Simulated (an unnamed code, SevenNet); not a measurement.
**Ladder of methods for the bulk modulus B0 of A15 V3Si (cubic form, which distorts at low temperature)**

Reference value: 171 GPa (measured, 300 K, not corrected to a static lattice, our sources range from 171 to 176; as tabulated in Lu and Klein (1997), arXiv:cond-mat/9704251).

```json
[
 {"level (code)": "SevenNet-l3i5", "value (GPa)": "178", "cell (Å³/atom)": "13.04", "difference (%)": "+4.1"},
 {"level (code)": "LDA (unnamed code)", "value (GPa)": "219", "cell (Å³/atom)": "12.22", "difference (%)": "+28"},
 {"level (code)": "PBE (unnamed code)", "value (GPa)": "192", "cell (Å³/atom)": "12.99", "difference (%)": "+12.3"},
 {"level (code)": "HSE06 (unnamed code)", "value (GPa)": "214", "cell (Å³/atom)": "12.66", "difference (%)": "+25"},
 {"level (code)": "PBE0 (unnamed code)", "value (GPa)": "216", "cell (Å³/atom)": "12.69", "difference (%)": "+26"}
]
```

The reference is not for a static lattice or low temperature, so close values are not ranked against it. LDA, HSE06 and PBE0 all come out more than 20 % above the measured value.

The measured value isn't corrected to a static lattice, so vibrations enter the comparison. A static lattice is as a rule stiffer than a warm one, by over a tenth in soft solids. The crystal itself was run without spin with LDA, PBE, HSE06, PBE0; a magnetic state was not tried in these runs. LDA, PBE, HSE06, PBE0: symmetry holds this phase in the static calculation, where it need not be a minimum. HSE06, PBE0: the run has no spin polarisation, so it can have missed a magnetic state. PBE0's energies scatter about their fitted curve: a fit of its pressures gives 214 GPa and 12.66 Å³/atom instead, so its small differences from HSE06 in the table are not resolved. Each level is taken at its own relaxed cell. Cutoffs and k meshes differ between the levels. The unnamed code's density-functional and Hartree–Fock values are scalar-relativistic unless marked +SOC, with PAW data made under PBE.

Machine-learned potentials (SevenNet-l3i5) are trained on DFT data: a solid inside that data is no test of them.

Differences are worked out from the printed values.

The unnamed code is a first-principles code.
